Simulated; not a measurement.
# ScCuO2, response to strain

The reference is ScCuO2 (space group P6_3/mmc, No. 194; a = 3.203 Å, c = 11.284 Å). Axes: x lies along a and z along c of the hexagonal cell.

Strains are applied to the cell and any free atomic positions relax.

Levels (PAW): PBEsol (420 eV, no spin-orbit coupling); r2SCAN (500 eV, no spin-orbit coupling); HSE06 (420 eV, scalar-relativistic without spin-orbit coupling).

Band gaps by level, all at the geometries relaxed with PBEsol:

```json
[
 {"case": "base", "PBEsol": "2.33 eV", "r2SCAN": "2.58 eV", "HSE06": "3.68 eV"},
 {"case": "isotropic strain −3.20 %", "PBEsol": "2.32 eV", "r2SCAN": "2.57 eV", "HSE06": "?"},
 {"case": "isotropic strain −1.70 %", "PBEsol": "2.32 eV", "r2SCAN": "2.58 eV", "HSE06": "3.64 eV"},
 {"case": "isotropic strain +1.06 %", "PBEsol": "2.33 eV", "r2SCAN": "2.57 eV", "HSE06": "?"},
 {"case": "uniaxial strain ε_yy = −0.83 %", "PBEsol": "2.30 eV", "r2SCAN": "?", "HSE06": "3.65 eV"}
]
```

Question: What belongs in the blanks?

Answer: 
- isotropic strain −3.20 %, HSE06: 3.60 eV
- isotropic strain +1.06 %, HSE06: 3.70 eV
- uniaxial strain ε_yy = −0.83 %, r2SCAN: 2.55 eV

Single points use the geometry relaxed with PBEsol. The hybrid gap comes from the SCF mesh plus the semilocal run's edge points and a few special points and is an upper bound. Stability against distortions was not tested. No Hubbard U is applied. The final runs are not spin-polarised.
